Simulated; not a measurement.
Subject: the energy of configuration A over configuration B. The value is E(A) − E(B).

Cell A: a cell of 216 sites of NaCl (rock salt, Fm-3m) with composition Na76Cl76, with 64 sites empty, 0 held by another element and 0 atoms off the sites; spin state with PBE: run without spin, k-point mesh 1×1×1.
```xyz
152
Lattice="17.0872 0.0000 0.0000 0.0000 17.0872 0.0000 0.0000 0.0000 17.0872" Properties=species:S:1:pos:R:3 pbc="T T T"
Na     0.0426     0.0263     0.0263
Cl     2.8857     0.0582     0.0582
Na    -0.0156     3.0409     3.0409
Na     2.9234    -0.1747     2.9251
Cl     0.1046     0.1244     2.8734
Na     2.9234     2.9251    -0.1747
Cl     0.1046     2.8734     0.1244
Na     0.0883     0.0982     5.7038
Cl     2.9469     0.0512     5.7223
Na    -0.1516     2.6850     8.4808
Na     2.9433    -0.1540     8.5126
Cl     0.0606    -0.0390     8.5457
Cl     0.0991     2.8627     5.7889
Na     0.0857     0.1221    11.3613
Cl     2.9136     0.0409    11.3113
Na     0.0857     2.8781    14.1172
Cl     2.9136     2.9280    14.1985
Na     2.8896     0.0786    14.1608
Cl     0.0343     0.0198    14.2196
Cl     0.0028     3.0435    11.1959
Na     0.0883     5.7038     0.0982
Cl     2.9469     5.7223     0.0512
Na    -0.1516     8.4808     2.6850
Cl     0.0991     5.7889     2.8627
Na     2.9433     8.5126    -0.1540
Cl     0.0606     8.5457    -0.0390
Na    -0.1516     5.7585    11.5543
Na     0.0883     8.5356    14.1412
Cl     2.9469     8.5170    14.1882
Na     2.9433     5.7268    14.3934
Cl     0.0606     5.6936    14.2784
Cl     0.0991     8.4505    11.3767
Na     0.0857    11.3613     0.1221
Cl     2.9136    11.3113     0.0409
Na     0.0857    14.1172     2.8781
Cl     2.9136    14.1985     2.9280
Cl     0.0028    11.1959     3.0435
Na     2.8896    14.1608     0.0786
Cl     0.0343    14.2196     0.0198
Na    -0.1516    11.5543     5.7585
Na     0.0883    14.1412     8.5356
Cl     2.9469    14.1882     8.5170
Cl     0.0991    11.3767     8.4505
Na     2.9433    14.3934     5.7268
Cl     0.0606    14.2784     5.6936
Na    -0.0156    11.1985    11.1985
Na     0.0426    14.2131    14.2131
Cl     2.8857    14.1812    14.1812
Na     2.9234    11.3142    14.4141
Cl     0.1046    11.3659    14.1150
Na     2.9234    14.4141    11.3142
Cl     0.1046    14.1150    11.3659
Na     5.7102     0.0690     0.0690
Cl     8.5471     0.0780     0.0780
Na     8.4673    -0.2052     2.9160
Cl     5.7038     0.0492     2.9162
Na     8.4673     2.9160    -0.2052
Cl     5.7038     2.9162     0.0492
Na     5.7356    -0.0886     5.7209
Cl     8.5420     0.0933     5.6980
Na     8.5388    -0.0554     8.5272
Cl     5.7354     0.0639     8.5148
Na     5.7051    -0.1223    11.3164
Cl     8.4732     0.0319    11.3218
Na     5.7051     2.9230    14.3617
Cl     8.4732     2.9176    14.2075
Na     8.5417     0.1023    14.1371
Cl     5.7090     0.0453    14.1941
Na     5.7356     5.7209    -0.0886
Cl     8.5420     5.6980     0.0933
Na     8.5388     8.5272    -0.0554
Cl     5.7354     8.5148     0.0639
Na     5.7356     8.5185    14.3280
Cl     8.5420     8.5413    14.1461
Na     8.5388     5.7121    14.2948
Cl     5.7354     5.7246    14.1754
Na     5.7051    11.3164    -0.1223
Cl     8.4732    11.3218     0.0319
Na     5.7051    14.3617     2.9230
Cl     8.4732    14.2075     2.9176
Na     8.5417    14.1371     0.1023
Cl     5.7090    14.1941     0.0453
Na     5.7356    14.3280     8.5185
Cl     8.5420    14.1461     8.5413
Na     8.5388    14.2948     5.7121
Cl     5.7354    14.1754     5.7246
Na     5.7102    14.1703    14.1703
Cl     8.5471    14.1614    14.1614
Na     8.4673    11.3234    14.4446
Cl     5.7038    11.3232    14.1902
Na     8.4673    14.4446    11.3234
Cl     5.7038    14.1902    11.3232
Na    11.3698    -0.0253    -0.0253
Cl    14.2313     0.0462     0.0462
Na    11.6594     2.6706     2.6706
Cl    14.2364     2.9568     2.9568
Na    14.3250    -0.0507     2.9067
Cl    11.3074     0.0983     2.9439
Na    14.3250     2.9067    -0.0507
Cl    11.3074     2.9439     0.0983
Na    11.3437    -0.1855     5.7545
Cl    14.1727     0.1190     5.6992
Cl    14.2803     3.0152     8.4597
Na    14.1358     0.1210     8.5254
Cl    11.3306     0.0242     8.4821
Na    14.5022     3.0902     5.7827
Na    11.2971     0.3136    11.2688
Cl    14.3038    -0.0065    11.3454
Na    11.2971     2.9706    13.9258
Cl    14.3038     2.8939    14.2458
Na    14.2263     0.0491    14.1903
Cl    11.3775     0.0143    14.2251
Na    14.1527     2.9602    11.2792
Cl    11.5080     2.9245    11.3149
Na    11.3437     5.7545    -0.1855
Cl    14.1727     5.6992     0.1190
Cl    14.2803     8.4597     3.0152
Na    14.5022     5.7827     3.0902
Na    14.1358     8.5254     0.1210
Cl    11.3306     8.4821     0.0242
Cl    13.4459     5.6988     5.6988
Cl    13.4459     8.5406     8.5406
Na    13.4972     5.7134     8.5260
Na    13.4972     8.5260     5.7134
Cl    14.2803     5.7797    11.2242
Na    11.3437     8.4849    14.4249
Cl    14.1727     8.5401    14.1204
Na    14.1358     5.7140    14.1184
Cl    11.3306     5.7573    14.2151
Na    14.5022     8.4567    11.1492
Na    11.2971    11.2688     0.3136
Cl    14.3038    11.3454    -0.0065
Na    11.2971    13.9258     2.9706
Cl    14.3038    14.2458     2.8939
Na    14.1527    11.2792     2.9602
Cl    11.5080    11.3149     2.9245
Na    14.2263    14.1903     0.0491
Cl    11.3775    14.2251     0.0143
Cl    14.2803    11.2242     5.7797
Na    11.3437    14.4249     8.4849
Cl    14.1727    14.1204     8.5401
Na    14.5022    11.1492     8.4567
Na    14.1358    14.1184     5.7140
Cl    11.3306    14.2151     5.7573
Na    11.6594    11.5688    11.5688
Cl    14.2364    11.2826    11.2826
Na    11.3698    14.2647    14.2647
Cl    14.2313    14.1932    14.1932
Na    14.3250    11.3326    14.2901
Cl    11.3074    11.2954    14.1411
Na    14.3250    14.2901    11.3326
Cl    11.3074    14.1411    11.2954
```

Cell B: a cell of 216 sites of NaCl (rock salt, Fm-3m) with composition Na76Cl76, with 64 sites empty, 0 held by another element and 0 atoms off the sites; spin state with PBE: run without spin, k-point mesh 1×1×1.
```
CELL_PARAMETERS angstrom
     17.08725     0.00000     0.00000
      0.00000    17.08725     0.00000
      0.00000     0.00000    17.08725
ATOMIC_POSITIONS crystal
  Na 0.00079 0.00079 0.00079
  Cl 0.16784 0.00343 0.00343
  Na 0.98977 0.17096 0.17096
  Na 0.17096 0.98977 0.17096
  Cl 0.00343 0.00343 0.16784
  Na 0.17096 0.17096 0.98977
  Cl 0.00343 0.16784 0.00343
  Na 0.00371 0.00371 0.33388
  Cl 0.17051 0.00292 0.33454
  Na 0.99198 0.17059 0.49885
  Na 0.17059 0.99198 0.49885
  Cl 0.00269 0.00269 0.49944
  Cl 0.00292 0.17051 0.33454
  Na 0.00433 0.00433 0.66535
  Cl 0.17077 0.00175 0.66257
  Na 0.00433 0.16798 0.82901
  Cl 0.17077 0.17077 0.83159
  Na 0.16798 0.00433 0.82901
  Cl 0.00064 0.00064 0.83269
  Cl 0.00175 0.17077 0.66257
  Na 0.00371 0.33388 0.00371
  Cl 0.17051 0.33454 0.00292
  Na 0.99198 0.49885 0.17059
  Cl 0.00292 0.33454 0.17051
  Na 0.17059 0.49885 0.99198
  Cl 0.00269 0.49944 0.00269
  Na 0.99418 0.33452 0.33452
  Na 0.99418 0.49881 0.49881
  Cl 0.00388 0.33451 0.49883
  Cl 0.00388 0.49883 0.33451
  Na 0.99198 0.33449 0.66275
  Na 0.00371 0.49945 0.82962
  Cl 0.17051 0.49880 0.83041
  Na 0.17059 0.33449 0.84135
  Cl 0.00269 0.33389 0.83065
  Cl 0.00292 0.49880 0.66282
  Na 0.00433 0.66535 0.00433
  Cl 0.17077 0.66257 0.00175
  Na 0.00433 0.82901 0.16798
  Cl 0.17077 0.83159 0.17077
  Cl 0.00175 0.66257 0.17077
  Na 0.16798 0.82901 0.00433
  Cl 0.00064 0.83269 0.00064
  Na 0.99198 0.66275 0.33449
  Na 0.00371 0.82962 0.49945
  Cl 0.17051 0.83041 0.49880
  Cl 0.00292 0.66282 0.49880
  Na 0.17059 0.84135 0.33449
  Cl 0.00269 0.83065 0.33389
  Na 0.98977 0.66238 0.66238
  Na 0.00079 0.83254 0.83254
  Cl 0.16784 0.82990 0.82990
  Na 0.17096 0.66238 0.84356
  Cl 0.00343 0.66550 0.82990
  Na 0.17096 0.84356 0.66238
  Cl 0.00343 0.82990 0.66550
  Na 0.33388 0.00371 0.00371
  Cl 0.49944 0.00269 0.00269
  Na 0.49885 0.99198 0.17059
  Cl 0.33454 0.00292 0.17051
  Na 0.49885 0.17059 0.99198
  Cl 0.33454 0.17051 0.00292
  Na 0.33452 0.99418 0.33452
  Cl 0.49883 0.00388 0.33451
  Na 0.49881 0.99418 0.49881
  Cl 0.33451 0.00388 0.49883
  Na 0.33449 0.99198 0.66275
  Cl 0.49880 0.00292 0.66282
  Na 0.33449 0.17059 0.84135
  Cl 0.49880 0.17051 0.83041
  Na 0.49945 0.00371 0.82962
  Cl 0.33389 0.00269 0.83065
  Na 0.33452 0.33452 0.99418
  Cl 0.49883 0.33451 0.00388
  Na 0.49881 0.49881 0.99418
  Cl 0.33451 0.49883 0.00388
  Na 0.33452 0.49881 0.83915
  Cl 0.49883 0.49883 0.82945
  Na 0.49881 0.33452 0.83915
  Cl 0.33451 0.33451 0.82945
  Na 0.33449 0.66275 0.99198
  Cl 0.49880 0.66282 0.00292
  Na 0.33449 0.84135 0.17059
  Cl 0.49880 0.83041 0.17051
  Na 0.49945 0.82962 0.00371
  Cl 0.33389 0.83065 0.00269
  Na 0.33452 0.83915 0.49881
  Cl 0.49883 0.82945 0.49883
  Na 0.49881 0.83915 0.33452
  Cl 0.33451 0.82945 0.33451
  Na 0.33388 0.82962 0.82962
  Cl 0.49944 0.83065 0.83065
  Na 0.49885 0.66275 0.84135
  Cl 0.33454 0.66282 0.83041
  Na 0.49885 0.84135 0.66275
  Cl 0.33454 0.83041 0.66282
  Na 0.66535 0.00433 0.00433
  Cl 0.83269 0.00064 0.00064
  Cl 0.83159 0.17077 0.17077
  Na 0.82901 0.00433 0.16798
  Cl 0.66257 0.00175 0.17077
  Na 0.82901 0.16798 0.00433
  Cl 0.66257 0.17077 0.00175
  Na 0.66275 0.99198 0.33449
  Cl 0.83065 0.00269 0.33389
  Cl 0.83041 0.17051 0.49880
  Na 0.82962 0.00371 0.49945
  Cl 0.66282 0.00292 0.49880
  Na 0.84135 0.17059 0.33449
  Na 0.66238 0.98977 0.66238
  Cl 0.82990 0.00343 0.66550
  Na 0.66238 0.17096 0.84356
  Cl 0.82990 0.16784 0.82990
  Na 0.83254 0.00079 0.83254
  Cl 0.66550 0.00343 0.82990
  Na 0.84356 0.17096 0.66238
  Na 0.66275 0.33449 0.99198
  Cl 0.83065 0.33389 0.00269
  Cl 0.83041 0.49880 0.17051
  Na 0.84135 0.33449 0.17059
  Na 0.82962 0.49945 0.00371
  Cl 0.66282 0.49880 0.00292
  Cl 0.82945 0.33451 0.33451
  Cl 0.82945 0.49883 0.49883
  Na 0.83915 0.33452 0.49881
  Na 0.83915 0.49881 0.33452
  Cl 0.83041 0.33454 0.66282
  Na 0.66275 0.49885 0.84135
  Cl 0.83065 0.49944 0.83065
  Na 0.82962 0.33388 0.82962
  Cl 0.66282 0.33454 0.83041
  Na 0.84135 0.49885 0.66275
  Na 0.66238 0.66238 0.98977
  Cl 0.82990 0.66550 0.00343
  Na 0.66238 0.84356 0.17096
  Cl 0.82990 0.82990 0.16784
  Na 0.84356 0.66238 0.17096
  Na 0.83254 0.83254 0.00079
  Cl 0.66550 0.82990 0.00343
  Cl 0.83041 0.66282 0.33454
  Na 0.66275 0.84135 0.49885
  Cl 0.83065 0.83065 0.49944
  Na 0.84135 0.66275 0.49885
  Na 0.82962 0.82962 0.33388
  Cl 0.66282 0.83041 0.33454
  Cl 0.83159 0.66257 0.66257
  Na 0.66535 0.82901 0.82901
  Cl 0.83269 0.83269 0.83269
  Na 0.82901 0.66535 0.82901
  Cl 0.66257 0.66257 0.83159
  Na 0.82901 0.82901 0.66535
  Cl 0.66257 0.83159 0.66257
```

Computed with an electronic-structure code (plane waves, PAW), the program's default PAW set, cutoff 420 eV, 500 eV for r2SCAN. The structures are at rest with PBE, within the held lattices; other levels are single points on them. Neutral cells; Fermi-Dirac smearing of at most 0.05 eV in the solids, energies taken to zero width. The lattices are those relaxed with PBE, so at other levels the solids can be strained, which adds to the spread. Larger cells are relaxed from a start prepared with the learned potential CHGNet till forces fall under 0.03 eV/Å, which some starts already meet. A dispersion term (D3(BJ), or D4 for r2SCAN) was computed beside these levels and is taken off wherever the name lacks it. The PAW files were made for PBE and serve at the other functionals too. Space groups of crystals are read within 0.01 Å. Static lattices, no vibrational contributions. The structures are the rest points that the relaxations reached, not proven lowest. No correction for cell size. Cell A has symmetry Cmm2 within 0.02 Å and got no random move, so less symmetric positions, which may lie lower, weren't tried. Cell B has symmetry P-43m within 0.02 Å and got no random move, so less symmetric positions, which may lie lower, weren't tried.

**Question.** Give the value at the level PBE.

**Answer.** 2.31 eV for A less B, so B lies lower.

**Question.** How does the value move with the functional?

**Answer.** 
```tsv
Method	value (eV)	less PBE
r2SCAN	2.53	0.22
HSE06	2.35	0.04
```

The levels shown span 0.22 eV, from PBE (2.31) to r2SCAN (2.53).

The program is an electronic-structure code.
